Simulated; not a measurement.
All values below come from PBE (plane waves to 420 eV, PAW).

Plane-averaged electrostatic potential energy along the normal, in eV from the highest filled level, for the (115) surface of silicon, 2 pairs of surface atoms bonded, Cl on both atoms of one pair (paired Si at depth 1.1 Å), H elsewhere (bottom of the slab: built like the top, H on every dangling bond, free):

(z (Å), V (eV)): (4.08, 4.95); (4.37, 4.95); (4.67, 4.95); (4.96, 4.95); (5.25, 4.95); (5.54, 4.95); (5.83, 4.95); (6.12, 4.95); (6.42, 4.95); (6.71, 4.95); (7.00, 4.94); (7.29, 4.91); (7.58, 4.84); (7.87, 4.69); (8.17, 4.21); (8.46, 3.84); (8.75, 3.56); (9.04, 2.04); (9.33, 0.03); (9.62, -1.04); (9.92, -2.25); (10.21, -3.47); (10.50, -4.17); (10.79, -4.58); (11.08, -4.84); (11.37, -4.93); (11.67, -4.66); (11.96, -4.39); (12.25, -4.28); (12.54, -4.35); (12.83, -4.26); (13.12, -4.19); (13.42, -4.36); (13.71, -4.40); (14.00, -4.23); (14.29, -4.21); (14.58, -4.37); (14.87, -4.35); (15.17, -4.22); (15.46, -4.30); (15.75, -4.41); (16.04, -4.30); (16.33, -4.22); (16.62, -4.35); (16.92, -4.36); (17.21, -4.19); (17.50, -4.22); (17.79, -4.41); (18.08, -4.39); (18.37, -4.22); (18.67, -4.26); (18.96, -4.32); (19.25, -4.24); (19.54, -4.39); (19.83, -4.72); (20.12, -5.04); (20.42, -4.89); (20.71, -4.52); (21.00, -4.07); (21.29, -3.38); (21.58, -2.29); (21.87, -1.27); (22.17, -1.04); (22.46, -0.20); (22.75, 1.12); (23.04, 2.07); (23.33, 3.58); (23.62, 4.75); (23.92, 5.14); (24.21, 5.29); (24.50, 5.34); (24.79, 5.37); (25.08, 5.37); (25.37, 5.38); (25.67, 5.38); (25.96, 5.38); (26.25, 5.38); (26.54, 5.38); (26.83, 5.38); (27.12, 5.38); (27.42, 5.38)

Slab: 60 atoms, 15.2 Å thick at the start with caps and adatoms; k 4x3x1, smearing 0.025 eV, dipole-corrected; 8 atoms held, the rest relaxed; no symmetry held; no spin, no spin-orbit, no U. In PBE it is, or lies within 0.01 eV a 1x1 cell of, the lowest of the 2 structures of its composition computed so far; subsurface sites and larger cells were not tried.

The surface cell has an area of 77.74 Å². What dipole along the normal does the step between the two vacuum levels imply?

the top vacuum level lies 0.42 eV above the bottom one; p = −ε₀ A ΔV (ε₀ = 0.005526 e/(V·Å)) gives -0.18 e·Å a cell.
